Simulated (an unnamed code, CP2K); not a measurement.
An unnamed-code input for a self-consistent single point of Ni₃Se₂ (P1, 5 atoms in the cell) (DFT, LDA (PW92), plane waves, PAW files made with PBE):

Unnamed-code input:
```yaml
# Ni3Se2
crystal:
  lattice:
    - [2.938610, 1.696607, 2.355428]
    - [-2.938610, 1.696607, 2.355428]
    - [0.000000, -3.393215, 2.355428]
  atoms:
    - { symbol: Ni, position_ang: [-1.510090, 1.721142, 2.348922] }
    - { symbol: Ni, position_ang: [-0.668049, -2.133567, 2.346367] }
    - { symbol: Ni, position_ang: [2.216688, 0.398696, 2.367078] }
    - { symbol: Se, position_ang: [-0.024458, 0.063974, 1.817590] }
    - { symbol: Se, position_ang: [-0.014085, -0.050246, 5.252612] }
kpoints:
  mp_grid: { grid: [7, 7, 7] }
hamiltonian:
  xc: lda
  pseudopotentials: { paw: { folder: ./paw }, kind: paw }
scf:
  occupations: { method: gaussian, width: 0.1 }
output:
  forces: true
  eigenvalues: true
  stress: true
```

Translate this input to CP2K.

One input that does it (others would too):

```
&GLOBAL
  PROJECT bulk
  RUN_TYPE ENERGY_FORCE
  PRINT_LEVEL MEDIUM
&END GLOBAL
&FORCE_EVAL
  METHOD Quickstep
  STRESS_TENSOR ANALYTICAL
  &DFT
    BASIS_SET_FILE_NAME BASIS_MOLOPT
    POTENTIAL_FILE_NAME GTH_POTENTIALS
    &QS
      METHOD GPW
      EPS_DEFAULT 1E-10
    &END QS
    &MGRID
      CUTOFF 600
      REL_CUTOFF 60
      NGRIDS 5
    &END MGRID
    &SCF
      SCF_GUESS ATOMIC
      EPS_SCF 1E-7
      MAX_SCF 100
      ADDED_MOS 11
      &DIAGONALIZATION
        ALGORITHM STANDARD
      &END DIAGONALIZATION
      &MIXING
        METHOD BROYDEN_MIXING
        ALPHA 0.3
        NBUFFER 8
        BETA 1
      &END MIXING
      &SMEAR ON
        METHOD GAUSSIAN
        SIGMA [eV] 0.1
      &END SMEAR
    &END SCF
    &KPOINTS
      SCHEME MONKHORST-PACK 7 7 7
    &END KPOINTS
    &XC
      &XC_FUNCTIONAL PADE
      &END XC_FUNCTIONAL
    &END XC
    &PRINT
      &MO
        EIGENVALUES T
        OCCUPATION_NUMBERS T
        NDIGITS 8
        FILENAME mo
        &EACH
          QS_SCF 0
        &END EACH
        ADD_LAST NUMERIC
      &END MO
      &MULLIKEN ON
      &END MULLIKEN
    &END PRINT
  &END DFT
  &SUBSYS
    &CELL
      A 4.13061100 0.00000000 0.00000000
      B -0.05057700 4.13030100 0.00000000
      C -0.05057600 -0.05119900 4.12998400
      PERIODIC XYZ
    &END CELL
    &COORD
      SCALED
      Ni       0.24455000     0.75842900    -0.00574100
      Ni       0.00879200     0.23612700     0.75123400
      Ni       0.75131400    -0.00301800     0.25665000
      Se       0.25934300     0.26766600     0.24465100
      Se       0.73600200     0.74079500     0.75320600
    &END COORD
    &KIND Ni
      BASIS_SET DZVP-MOLOPT-SR-GTH-q18
      POTENTIAL GTH-PADE-q18
    &END KIND
    &KIND Se
      BASIS_SET DZVP-MOLOPT-SR-GTH-q6
      POTENTIAL GTH-PADE-q6
    &END KIND
  &END SUBSYS
  &PRINT
    &FORCES ON
    &END FORCES
    &STRESS_TENSOR ON
    &END STRESS_TENSOR
  &END PRINT
&END FORCE_EVAL
```

Basis, cutoffs, solver keys and any potentials are the target program's own. This input uses DFT LDA (Pade form), GPW, DZVP-MOLOPT-SR-GTH basis, GTH-PADE potentials (GTH_POTENTIALS). LDA parametrisations can differ slightly between programs.

The starting cell comes from a database of computed structures (which also holds hypothetical and non-ambient phases and stackings), without a prior relaxation at this level. Its lattice was rescaled by a random factor within 2.5 % of one. For this run, on top of that: atoms moved at random.
